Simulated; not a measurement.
## Competing hops of interstitial Cu in beta Si3N4, charge state +1

Defect: interstitial Cu in beta Si3N4, charge state +1. Level of theory: PBE, PAW (plane waves to 420 eV).

Cell of 84 host sites held at the relaxed PBE lattice; the Γ point alone; Fermi-Dirac width 0.01 eV, spin-restricted; finite-size errors left in. Energies are static. The charge state is imposed; whether it is stable for some Fermi level was not computed. Sites that were not tried may lie lower.

Barriers: single points on a 2×2×2 k-point mesh shifted by half a step along c at the bands' geometries.

```csv
Route,Start site over the lowest site run (eV),Hop (Å),Forward barrier (eV),Backward barrier (eV),Neighbours at the start,Neighbours at the saddle,Saddle order,"Forward, on the band's own sampling (eV)"
a direct jump of one Cu atom,0.00,1.46,0.13,0.13,"N at 2.23, N at 2.26, N at 2.28, 2 N at 2.85, 3 N at 2.87, N at 2.87; 2 Si at 2.73, Si at 2.74 Å","N at 2.43, 2 N at 2.44, N at 2.46, N at 2.49, N at 2.50; 2 Si at 2.81, 2 Si at 2.82, Si at 2.84, Si at 2.85 Å","not checked, on a symmetry element",0.14
```

Paths come from CI-NEB runs.  A band can be held on a symmetry element, so unchecked saddle points there may be too high. A further band (a direct jump of one Cu atom, 2.92 Å) gave 0.14 eV forward on its own sampling, 0.14 eV above the lowest site run, but a shoulder points to a second hump between its images, so it is not taken as a result. A further band (a direct jump of one Cu atom, 2.92 Å) gave 0.14 eV forward on its own sampling, 0.14 eV above the lowest site run, but a shoulder points to a second hump between its images, so it is not taken as a result.

The whole set of runs took very roughly 1.4 core-hours.
